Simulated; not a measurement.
Te under a change: isotropic strain +3.00 %

Take Te (space group P3_121, No. 152; a = 4.624 Å, c = 5.903 Å; made of chains) as the base.

Perturbation: the cell is scaled by 1.0300 in all directions, atoms relaxed at fixed cell.

Computed with r2SCAN (PAW; 500 eV plane waves; no SOC). Γ-centred 8×8×6 mesh, Fermi–Dirac width 0.05 eV.

The volume per atom goes up by 3.38 Å³ (36.44 Å³ → 39.82 Å³) and the shortest interatomic distance decreases by 0.0053 Å, from 2.827 Å to 2.821 Å. The energy grows by 16 meV/atom and the pressure (mean of the normal stresses, compression positive) goes from zero to -1.36 GPa. The band gap drops by 0.05 eV, from 0.55 eV to 0.50 eV and the gap character remains indirect, k = (1/4, 3/8, -1/2) in the run's primitive reciprocal basis → H. The smallest direct gap falls by 0.05 eV to 0.55 eV and the mean gap deformation potential ΔEg/Δln V amounts to -0.6 eV. The width of the top valence band shrinks by 0.53 eV (2.25 eV → 1.72 eV) and the electron mass changes from 0.089 mₑ along c, 0.11 mₑ across (at H) to 0.098 mₑ along c, 0.14 mₑ across (at H). The largest internal atomic displacement comes out as 0.074 Å.

Spin-orbit coupling, missing from the scalar runs, can matter with Te. Effective masses come from finite differences of ±0.01 Å⁻¹. Stability against distortions was not tested. No dispersion term is included, though the crystal is made of layers, chains or molecules, so its spacings can come out too wide.
